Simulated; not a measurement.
Consider this model of amorphous Al30O46 on fcc Al (001). Atoms 1 to 45 are the crystal's; the lateral cell is the crystal's, and c was relaxed. No test for moments was run.

```
CELL_PARAMETERS angstrom
      8.57311     0.00000     0.00000
      0.00000     8.57311     0.00000
      0.00000     0.00000    22.85651
ATOMIC_POSITIONS crystal
  Al 0.91799 0.95967 0.00274
  Al 0.06382 0.30800 0.00098
  Al 0.05655 0.63295 0.01893
  Al 0.26571 0.92161 0.01409
  Al 0.38169 0.30288 0.00190
  Al 0.37627 0.62950 0.01588
  Al 0.58463 0.97286 0.98997
  Al 0.72022 0.31193 0.01173
  Al 0.72515 0.66119 0.01534
  Al 0.19916 0.13942 0.09582
  Al 0.19447 0.46355 0.10224
  Al 0.18662 0.79135 0.11099
  Al 0.53355 0.14367 0.09207
  Al 0.52452 0.47479 0.10048
  Al 0.52219 0.81250 0.09754
  Al 0.87168 0.14430 0.09796
  Al 0.85888 0.47506 0.10048
  Al 0.86569 0.80788 0.10272
  Al 0.02440 0.97648 0.19007
  Al 0.02438 0.30512 0.18966
  Al 0.01876 0.63571 0.19475
  Al 0.35293 0.97071 0.18820
  Al 0.34998 0.30012 0.18651
  Al 0.34947 0.63280 0.19386
  Al 0.68520 0.97990 0.18212
  Al 0.68523 0.30667 0.18467
  Al 0.68075 0.64021 0.18666
  Al 0.17693 0.14393 0.28687
  Al 0.18084 0.47801 0.28922
  Al 0.17654 0.81380 0.28294
  Al 0.50438 0.13564 0.27466
  Al 0.50681 0.46624 0.27654
  Al 0.49834 0.80242 0.28008
  Al 0.84500 0.14513 0.27317
  Al 0.83809 0.46964 0.27550
  Al 0.83366 0.81149 0.27135
  Al 0.98198 0.97987 0.36380
  Al 0.99018 0.31778 0.37326
  Al 0.97544 0.65269 0.35864
  Al 0.34045 0.96968 0.38062
  Al 0.34486 0.30658 0.37335
  Al 0.33225 0.63142 0.38843
  Al 0.67288 0.97452 0.35656
  Al 0.66743 0.30518 0.35903
  Al 0.65571 0.62966 0.36446
  Al 0.72158 0.34334 0.81699
  Al 0.33272 0.78101 0.70046
  Al 0.86614 0.14285 0.63731
  Al 0.08916 0.84861 0.46818
  Al 0.22988 0.04128 0.90429
  Al 0.19009 0.09307 0.68586
  Al 0.79307 0.70000 0.51868
  Al 0.79355 0.47941 0.71098
  Al 0.52487 0.40415 0.62350
  Al 0.62855 0.94821 0.48640
  Al 0.24864 0.34232 0.86174
  Al 0.05810 0.31812 0.73591
  Al 0.44927 0.02938 0.79066
  Al 0.69878 0.29818 0.53966
  Al 0.70877 0.74629 0.65529
  Al 0.72898 0.10078 0.73327
  Al 0.32112 0.37708 0.50852
  Al 0.91666 0.59384 0.88753
  Al 0.83586 0.16118 0.89688
  Al 0.74133 0.80252 0.79097
  Al 0.25871 0.65662 0.83789
  Al 0.93230 0.12587 0.48825
  Al 0.16740 0.50962 0.63391
  Al 0.30612 0.03083 0.55097
  Al 0.04992 0.83234 0.60587
  Al 0.55884 0.50588 0.91239
  Al 0.39401 0.45511 0.74675
  Al 0.01097 0.92731 0.82632
  Al 0.99435 0.46643 0.50724
  Al 0.53701 0.01384 0.62562
  O  0.50227 0.80584 0.65747
  O  0.86160 0.74657 0.59617
  O  0.89005 0.76393 0.84440
  O  0.00624 0.45910 0.67752
  O  0.99690 0.31234 0.45544
  O  0.79203 0.48434 0.52611
  O  0.34515 0.14252 0.84684
  O  0.16397 0.46282 0.55672
  O  0.03272 0.00653 0.64519
  O  0.56040 0.32896 0.95420
  O  0.55901 0.66003 0.96301
  O  0.86449 0.97232 0.77185
  O  0.77852 0.68969 0.72718
  O  0.23148 0.36231 0.78062
  O  0.32258 0.64872 0.76061
  O  0.53339 0.96323 0.41718
  O  0.39608 0.50604 0.86451
  O  0.49815 0.40977 0.54635
  O  0.29115 0.96243 0.73613
  O  0.22399 0.26666 0.93889
  O  0.76360 0.00573 0.94574
  O  0.18339 0.71584 0.64851
  O  0.90246 0.21306 0.56438
  O  0.88620 0.29655 0.95548
  O  0.35374 0.44174 0.66640
  O  0.90059 0.65198 0.96206
  O  0.10195 0.96426 0.96441
  O  0.27486 0.18136 0.50424
  O  0.98985 0.66983 0.48744
  O  0.72890 0.97308 0.65707
  O  0.72942 0.50873 0.86844
  O  0.59531 0.42231 0.75792
  O  0.31574 0.45711 0.43687
  O  0.27210 0.80628 0.43086
  O  0.55272 0.85690 0.80976
  O  0.02676 0.10231 0.86668
  O  0.16521 0.88085 0.54375
  O  0.19875 0.85263 0.85088
  O  0.10577 0.52504 0.86650
  O  0.39681 0.98328 0.95348
  O  0.62395 0.21977 0.61310
  O  0.50289 0.96177 0.54909
  O  0.89267 0.39467 0.77530
  O  0.71393 0.14456 0.48630
  O  0.33476 0.08173 0.62786
  O  0.67486 0.52807 0.64677
```

Computed with PBE, scalar-relativistic without spin-orbit coupling (plane waves to 420 eV, PAW).

The film was packed at random, melted and quenched on the CHGNet potential while the crystal's atoms were held, annealed with the faces free, and all was then relaxed with DFT. O atoms were pushed apart under 1.9 Å during the dynamics, to hinder bonds among them. The hot cell started wider than the set density and was brought back towards it in steps. It is the lowest in DFT energy of 4 quenches. It is a model cell: composition and starting density were chosen by hand. No dispersion term was used.

Cut-offs for bonds: Al-Al 2.66 Å, Al-O 2.32 Å, O-O 1.58 Å. Two cations that share two anions don't count as bonded, nor two that share one unless they lie closer than Al-Al 2.59 Å.

Q: Which bonds join crystal and film, and how many per nm² of interface (two interfaces a cell)?

A: Al-O: 23 (15.6 per nm²).

Q: Give the coordination and bond lengths of the film's atoms.

A: 
```
Item                                                                                                                               Result
---------------------------------  ------------------------------------------------------------------------------------------------------
Mean coordination of Al by anions  3.87 (1 with 2, 9 with 3, 14 with 4, 5 with 5, 1 with 6); 8 close contacts or bonds to cations besides
Mean coordination of O                                                                               3.02 (2 with 2, 41 with 3, 3 with 4)
Mean Al-O bond                                                                                                   1.843 Å (spread 0.082 Å)
Mean Al-Al close contact                                                                                         2.570 Å (spread 0.061 Å)
Bond angle at Al                                                                                                mean 107.2°, spread 21.5°
Bond angle at O                                                                                                 mean 116.5°, spread 17.8°
```
